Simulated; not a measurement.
Start of a relaxation of (Ru,Ti) alloy cell Ru3Ti (hexagonal close-packed start), prepared with a machine-learned potential:

```
CELL_PARAMETERS angstrom
     -0.01780    -4.78051    -4.40678
      0.02555     4.75216    -4.37564
      5.49528     0.03920     4.38629
ATOMIC_POSITIONS crystal
  Ru 0.56865 0.41127 0.24129
  Ru 0.20891 0.53530 0.00633
  Ru 0.71272 0.04560 0.99930
  Ru 0.33411 0.16232 0.74151
  Ti 0.49237 0.82056 0.51340
  Ru 0.95060 0.28739 0.50409
  Ru 0.09411 0.90937 0.25514
  Ru 0.83504 0.67286 0.76196
  Ru 0.54970 0.22219 0.50204
  Ti 0.15358 0.31798 0.25286
  Ru 0.66897 0.83252 0.23787
  Ti 0.31182 0.94743 0.01159
  Ru 0.39513 0.58649 0.72966
  Ru 0.93759 0.08721 0.76105
  Ti 0.00289 0.71036 0.48937
  Ru 0.78381 0.45114 0.99255
```

Level of theory: PBE (plane waves to 420 eV, PAW). Scalar-relativistic, without spin–orbit coupling; the runs are not spin-polarised. Its k-point mesh 6×6×6, Fermi–Dirac width 0.05 eV.

Held fixed: nothing of the cell; free forces relaxed under 0.03 eV/Å.

Question: What does it relax into, and how much energy is released?

Answer: The energy falls by 0.361 eV, and the end has space group P1.

```
CELL_PARAMETERS angstrom
     -0.03108    -4.73434    -4.40894
      0.03995     4.74408    -4.41879
      5.48341     0.03606     4.40805
ATOMIC_POSITIONS crystal
  Ru 0.58146 0.41137 0.24510
  Ru 0.20792 0.53889 0.99228
  Ru 0.71129 0.04767 0.00703
  Ru 0.34335 0.18502 0.75189
  Ti 0.48402 0.81419 0.50793
  Ru 0.94916 0.27917 0.50126
  Ru 0.08305 0.90742 0.25282
  Ru 0.82603 0.65964 0.75488
  Ru 0.54709 0.21709 0.50262
  Ti 0.16228 0.32500 0.25027
  Ru 0.66841 0.83782 0.24703
  Ti 0.30204 0.95070 0.00895
  Ru 0.40525 0.57980 0.73462
  Ru 0.92557 0.08450 0.75341
  Ti 0.01322 0.70862 0.49403
  Ru 0.78986 0.45311 0.99585
```
